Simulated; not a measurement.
Start from KF in the rock salt structure (space group Fm-3m, No. 225; a = 5.4207 Å). Axes: x, y, z lie along the cube axes.

Calculations: unnamed code, PBE, PAW, cutoff 420 eV, spin-orbit coupling left out.

Base values:

* **Band gap**: 5.96 eV
* **Valence-band top at Γ**: 0.00, 0.00, 0.00 eV

Modification: tensile biaxial strain of 0.50 % in the plane normal to [001], as in epitaxy on a mismatched substrate; the out-of-plane cell vector and the atoms relax.

**Question.** How does this affect the band gap?

**Answer.** The band gap drops by 0.04 eV (5.96 eV → 5.92 eV).

**Question.** What does the calculation give for the out-of-plane strain after the change?

**Answer.** The out-of-plane strain is -0.25 %.

**Question.** What does the calculation give for the valence-band top at Γ after the change?

**Answer.** The valence-band top at Γ (three highest levels, from the VBM) goes from 0.00, 0.00, 0.00 eV to 0.00, -0.01, -0.01 eV.

Whether these cells are dynamically stable was not tested.
